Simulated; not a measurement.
For SiC (model structure, started from the alpha GeTe type, Fm-3m, No. 225, 2 atoms in the cell), PBE (PAW) gives:

| Item | Value |
|---|---|
| equilibrium lattice constant a | 4.058 Å |
| formation enthalpy | 0.534 eV/atom |

Problem. What does r²SCAN (PAW) give for the same quantities?

Solution. 
- lattice constant a: 4.027 Å (shrinks by 0.8 %)
- formation enthalpy: 0.524 eV/atom (drops by 0.010 eV/atom)

Changes are worked out from the printed values.

Unless a cell is named, each level is at its own relaxed cell (PBE 8.35, r²SCAN 8.16 Å³/atom).

The program's density-functional and Hartree–Fock values are scalar-relativistic unless marked +SOC, with PAW data made under PBE.

A model structure was made by putting elements into a prototype or built by hand; it is no filed structure, need not be a known phase, and can be a saddle point held by its symmetry.
